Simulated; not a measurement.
**The (110) surface of monoclinic HfO2 in its 1x1 cell (cut with top plane 3 O, bottom plane 3 O), outermost plane spacing 0.05 Å in the ideal cut**

Method: r2SCAN, at the PBE geometry (plane waves to 500 eV, PAW).

Set-up: 48 atoms, Hf16O32, 13.2 Å thick at the start; mesh 5x4x1; 0.025 eV smearing; dipole correction on; single point; on the structure that PBE left under its start's symmetry; no spin, no spin-orbit, no U.

```yaml
surface energy (mean of both faces): 1.57 J/m²
ionisation potential (bulk valence edge below the top vacuum level): 6.28 eV
electron affinity (the ionisation potential less the bulk band gap): 1.74 eV
gap_of_the_slab_on_its_k_mesh: 4.42 eV
highest_filled_level_below_the_top_vacuum_level: 6.20 eV
cost: very roughly 25 core-minutes
```
